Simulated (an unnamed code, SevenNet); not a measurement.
For InSe (P-6m2, No. 187; cell taken from a computed entry), the machine-learned potential SevenNet-l3i5 (trained on PBE and PBE+U data) gives:

```
Quantity                          Result
------------------------------  --------
equilibrium lattice constant a   4.092 Å
c axis length                   19.595 Å
```

Problem. What does r²SCAN+rVV10 (plane waves, PAW; the unnamed code) give for the same quantities?

Solution. 
- lattice constant a: 4.019 Å (falls by 1.8 %)
- lattice parameter c: 16.839 Å (shrinks by 14 %)

Changes are worked out from the printed values.

Unless a cell is named, each level is at its own relaxed cell (SevenNet-l3i5 35.52, r²SCAN+rVV10 29.44 Å³/atom).

Caveats: InSe is layered, and PBE, on which the potential was trained, lacks the dispersion that holds the layers together, so the gap between them comes out too wide and c too long (SevenNet-l3i5); the relaxation could not lower the start's symmetry, so the cell can be a saddle point above a distorted one (SevenNet-l3i5). The unnamed code's density-functional and Hartree–Fock values are scalar-relativistic unless marked +SOC, with PAW data made under PBE.
